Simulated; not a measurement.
Relaxation of the atoms of the (101) slab of Si2W (cut from a parent of space group no. 139; 12 atoms in the cell) at several settings

```yaml
crystal:
  lattice:
    - [3.20798, 0.00000, 0.00000]
    - [0.00000, 8.42068, 0.00000]
    - [0.00000, 0.00000, 16.96370]
  atoms:
    - { symbol: Si, position: [0.00000, 0.15340, 0.47109] }
    - { symbol: Si, position: [0.50000, 0.08066, 0.35370] }
    - { symbol: Si, position: [0.50000, 0.65340, 0.47109] }
    - { symbol: Si, position: [0.00000, 0.58066, 0.35370] }
    - { symbol: Si, position: [0.00000, 0.00827, 0.64630] }
    - { symbol: Si, position: [0.50000, 0.93553, 0.52891] }
    - { symbol: Si, position: [0.50000, 0.50827, 0.64630] }
    - { symbol: Si, position: [0.00000, 0.43553, 0.52891] }
    - { symbol: W, position: [0.00000, 0.86703, 0.41239] }
    - { symbol: W, position: [0.50000, 0.36703, 0.41239] }
    - { symbol: W, position: [0.00000, 0.72190, 0.58761] }
    - { symbol: W, position: [0.50000, 0.22190, 0.58761] }
```

Base: PBE, PAW files. Its settings: basis.ecutwfc = 30.9 Ry; kpoints.mp_grid.grid = 7 3 1; hamiltonian.xc = pbe; hamiltonian.pseudopotentials = {kind: paw} (the program's default PAW files); scf.occupations.method = methfessel_paxton; scf.occupations.width = 0.0073 Ry.

Each line gives the change from the base single point and the result:

- relax: default → atoms: pressure averaged over the cell with its vacuum -0.68 GPa; largest force (vector length) 0.002 eV/Å; relaxation steps 9; free energy against the base single point -14.8 meV/atom.
- atoms moved at random; relax: default → atoms; relax.f_tol: default → 0.1 eV/Å: pressure averaged over the cell with its vacuum -0.66 GPa; largest force (vector length) 0.044 eV/Å; relaxation steps 4; free energy against the base single point -14.7 meV/atom.
- atoms moved at random; scf.convergence.dr2_threshold: default (1e-07 eV) → 0.001 eV; relax: default → atoms; relax.f_tol: default → 0.03 eV/Å: pressure averaged over the cell with its vacuum -0.67 GPa; largest force (vector length) 0.019 eV/Å; relaxation steps 5; free energy against the base single point -14.7 meV/atom.

The starting cell comes from a database of computed structures (which also holds hypothetical and non-ambient phases and stackings), without a prior relaxation at this level. The slab is cut from that crystal, and its faces are unrelaxed in the base single point only: each line above relaxes the atoms in the fixed cell. Its lattice was rescaled in the plane by a random factor within 2.5 % of one. Spin polarisation is off.

Keys are those of the program.
